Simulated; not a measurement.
Cell of WTe2 on HfS2 (HfS2 octahedral (1T); WTe2 trigonal-prismatic (1H), a metastable form; facing atoms over hollows or bridges; layers strained to one cell), with its geometry taken from a PBE+D3(BJ) run:

```xyz
6
Lattice="3.6177 0.0000 0.0000 -1.8089 3.1330 0.0000 0.0000 0.0000 27.6200" Properties=species:S:1:pos:R:3 pbc="T T T"
S      1.8089     1.0443     9.0306
Hf     0.0000     0.0000    10.4827
S      0.0000     2.0887    11.9440
Te     1.8089     1.0443    14.9928
W      0.0000     2.0887    16.7743
Te     1.8089     1.0443    18.5557
```

Method: HSE06 (plane waves to 420 eV, PAW). No spin–orbit coupling. Its k-point mesh 9×9×1, Fermi–Dirac width 0.01 eV. HSE06 ran on meshes of its own (9×9×1); its edges and gaps are taken over the mesh and over extra points off it, mostly where PBE has its edges. A dipole correction is on.

Question: Give the plane-averaged electrostatic potential energy of an electron along the normal (the smooth PAW potential), about its mean over the cell, from 5 Å under the lowest atom to 5 Å over the highest.

Answer: 
```
z (Å) | V (eV)
    4.172 | ############################## 3.93
    4.459 | ############################## 3.93
    4.603 | ############################## 3.93
    4.891 | ############################## 3.93
    5.035 | ############################## 3.93
    5.323 | ############################## 3.93
    5.466 | ############################## 3.93
    5.754 | ############################## 3.93
    5.898 | ############################## 3.93
    6.186 | ############################## 3.93
    6.330 | ############################## 3.92
    6.617 | ############################## 3.91
    6.761 | ############################## 3.90
    7.049 | ############################## 3.86
    7.193 | ############################## 3.82
    7.480 | ############################## 3.65
    7.624 | ############################# 3.48
    7.912 | ############################ 2.77
    8.056 | ########################### 2.09
    8.344 | ###################### -0.78
    8.487 | ################## -2.89
    8.775 | ############# -6.05
    8.919 | ############ -6.91
    9.207 | ########## -8.04
    9.351 | ######### -8.37
    9.638 | ######### -8.53
    9.782 | ######## -8.98
   10.070 | #### -11.18
   10.214 | ### -12.09
   10.501 | ## -12.73
   10.645 | ## -12.50
   10.933 | ##### -10.88
   11.077 | ####### -9.65
   11.364 | ######### -8.41
   11.508 | ######### -8.41
   11.796 | ########## -7.94
   11.940 | ########### -7.44
   12.228 | ############# -5.88
   12.371 | ################ -4.49
   12.659 | ###################### -0.50
   12.803 | ######################### 1.10
   13.091 | ############################ 2.58
   13.235 | ############################ 2.82
   13.522 | ############################ 2.64
   13.666 | ########################### 2.21
   13.954 | ######################## 0.29
   14.098 | ##################### -1.46
   14.385 | ################# -3.81
   14.529 | ################# -3.49
   14.817 | ##################### -1.10
   14.961 | ####################### -0.41
   15.249 | #################### -2.07
   15.392 | ################# -3.70
   15.680 | ############## -5.68
   15.824 | ############# -5.83
   16.112 | ########### -7.38
   16.256 | ######## -9.28
   16.543 | ## -12.81
   16.687 |  -13.71
   16.975 | # -13.06
   17.119 | #### -11.61
   17.406 | ########## -7.74
   17.550 | ############# -6.35
   17.838 | ############## -5.72
   17.982 | ############## -5.21
   18.269 | ################### -2.40
   18.413 | ###################### -0.98
   18.701 | ###################### -0.87
   18.845 | #################### -2.08
   19.133 | ################# -3.81
   19.276 | ################## -3.28
   19.564 | ####################### 0.01
   19.708 | ########################## 1.38
   19.996 | ############################ 2.79
   20.140 | ############################# 3.16
   20.427 | ############################# 3.58
   20.571 | ############################## 3.69
   20.859 | ############################## 3.81
   21.003 | ############################## 3.85
   21.290 | ############################## 3.88
   21.434 | ############################## 3.89
   21.722 | ############################## 3.90
   21.866 | ############################## 3.91
   22.154 | ############################## 3.91
   22.297 | ############################## 3.91
   22.585 | ############################## 3.91
   22.729 | ############################## 3.91
   23.017 | ############################## 3.91
   23.161 | ############################## 3.91
   23.448 | ############################## 3.91
```
